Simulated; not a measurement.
CsBr (Pm-3m), PBEsol with spin-orbit coupling, rigid bands run with an electronic-structure code. Condition of this run: spin-orbit coupling switched on. Band gap 4.26 eV, N_c = 4.06e18 cm⁻³ and N_v = 1.30e20 cm⁻³ at 300 K, conductivity masses of 0.302 mₑ (electrons) and 2.14 mₑ (holes). Take k_BT = 0.02585 eV.

Question: Find the intrinsic carrier density and the intrinsic Fermi level.

Answer: n_i = √(N_c N_v) exp(−E_g/2k_BT) = 2.30e19 × exp(−82.39) = 3.8e-17 cm⁻³. The level lies (k_BT/2) ln(N_v/N_c) = 45 meV from mid-gap (positive towards the conduction band). Each 0.1 eV added to the gap lowers n_i by a factor of 6.9.

Question: A film of it is 5 nm thick. Estimate the confinement energies in an infinite well.

Answer: ħ²π²/(2m t²) = 0.376 eV·nm²/(m/mₑ × t²) gives 49.8 meV for electrons and 7.03 meV for holes, so the gap would widen to about 4.32 eV. Finite barriers and nonparabolic bands lower this, and with several valleys or bands the heaviest mass along the normal sets the lowest level, not this average.

Question: What thermal injection velocity √(2k_BT/πm) limits a ballistic channel?

Answer: 9.79e6 cm/s for electrons and 3.68e6 cm/s for holes, a ratio of √(m_h/m_e) = 2.66, for dilute carriers.

Rigid bands with the computed gap; masses take one relaxation time for all states.
